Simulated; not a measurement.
Consider Ga2O3 in the corundum structure (space group R-3c, No. 167; a = 5.058 Å, c = 13.623 Å (hexagonal axes)).

Computed with an electronic-structure code, PBE, PAW, cutoff 420 eV, no spin-orbit coupling.

Base values:

- Volume per atom: 10.06 Å³
- Smallest direct gap: 2.63 eV

Perturbation: a hydrostatic pressure of 4.5 GPa.

Predict the mean deformation potential ΔEg/Δln V of the fundamental gap, which is indirect here (conduction band minimum at Γ, valence band maximum away from it).

The mean deformation potential ΔEg/Δln V of the indirect gap comes out as -10.2 eV.

Estimate the effect on the volume per atom.

The volume per atom shrinks by 0.21 Å³, from 10.06 Å³ to 9.85 Å³.

Predict the new smallest direct gap.

The smallest direct gap increases by 0.235 eV, from 2.63 eV to 2.87 eV.

Load acts through the strain it causes; cell and atoms are relaxed under it. Stability against distortions was not tested.
